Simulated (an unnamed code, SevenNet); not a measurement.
For ZrAu2 (I4/mmm, No. 139; cell taken from a computed entry), the machine-learned potential SevenNet-0 (trained on PBE and PBE+U data) gives:

lattice constant a: 3.615 Å
c axis length: 8.838 Å

Q: What does PBE (unnamed code, PAW) give for the same quantities?

A: 
- lattice constant a: 3.596 Å (drops by 0.5 %)
- lattice parameter c: 8.851 Å (increases by 0.1 %)

Changes are worked out from the printed values.

Unless a cell is named, each level is at its own relaxed cell (SevenNet-0 19.25, PBE 19.08 Å³/atom).

Levels without +SOC leave out spin–orbit coupling, which shifts energies and cells of such heavy elements.

Caveats: the relaxation could not lower the start's symmetry, so the cell can be a saddle point above a distorted one (SevenNet-0, PBE). The unnamed code's density-functional and Hartree–Fock values are scalar-relativistic unless marked +SOC, with PAW data made under PBE.
